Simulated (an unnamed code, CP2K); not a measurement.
One structure in several programs: Ba2HfO4 (I4/mmm, 7 atoms in the cell)

Self-consistent single point.

```
Ba2HfO4
1.0
   -2.08030     2.08030     6.77790
    2.08030    -2.08030     6.77790
    2.08030     2.08030    -6.77790
Ba Hf O
2 1 4
Direct
  0.35256   0.35256   0.00000
  0.64744   0.64744   0.00000
  0.00000   0.00000   0.00000
  0.50000   0.00000   0.50000
  0.00000   0.50000   0.50000
  0.15461   0.15461   0.00000
  0.84539   0.84539   0.00000
```

All programs got the same cell, k-point mesh and kind of occupations (some realise fixed ones as a very narrow smearing) (in the unnamed code's words: kpoints.mp_grid.grid = 6 6 6; scf.occupations.method = fixed); potentials, basis and cutoffs are each program's usual ones.

| code | model | pressure (GPa) | largest force (eV/Å) | gap on the mesh (eV) | k-points | cutoff |
|---|---|---|---|---|---|---|
| CP2K | PBEsol, GPW, DZVP-MOLOPT-PBE-GTH basis, GTH-PBE potentials (POTENTIAL_UZH) | -1.32 | 0.081 | 3.472 | 112 | grid 500 Ry |
| unnamed code | PBEsol, PAW files made with PBE | -2.46 | 0.285 | 3.344 | 30 | default |

Size of the force on each atom (eV/Å): Sizes of forces hide their directions: on O6 and O7 the two programs' forces point opposite ways, so they differ by more than their sizes do.

| code | Ba1 | Ba2 | Hf3 | O4 | O5 | O6 | O7 |
|---|---|---|---|---|---|---|---|
| CP2K | 0.070 | 0.070 | 0.000 | 0.000 | 0.000 | 0.081 | 0.081 |
| unnamed code | 0.096 | 0.096 | 0.000 | 0.000 | 0.000 | 0.285 | 0.285 |

Gaps are read on the mesh.

The spread over the programs that give each value: pressure within 1.14 GPa; largest force within 0.204 eV/Å; gap on the mesh within 0.128 eV.

The starting cell comes from a database of computed structures (which also holds hypothetical and non-ambient phases and stackings), without a prior relaxation at this level. On the unnamed code's run: Spin-orbit coupling is off.

### Question
Why do the programs differ, and what cannot be compared?

### Answer
Differences of this kind can come from the potentials, where these differ, and from what each basis and cutoff leave unconverged. The valence holds different numbers of electrons (CP2K 56, the unnamed code 70). The zero of total energies and Fermi levels follows the potentials and each program's conventions, so they are not compared here. CP2K uses small atom-centred bases, whose incompleteness enters pressures, forces and empty levels differently from a plane-wave cutoff. The unnamed code's pressure is given at a fixed set of plane waves, as the other plane-wave codes print theirs; with its correction for the finite basis it is -2.13 GPa (the shift of 0.32 GPa shows how far the cutoff is from converged). The programs reduce the same mesh by symmetry to different extents, which changes the work and not the result.

Left out of this page: Quantum ESPRESSO, ABINIT, GPAW and FLEUR (stopped by limits of time or memory).

Keys are those of the unnamed code.
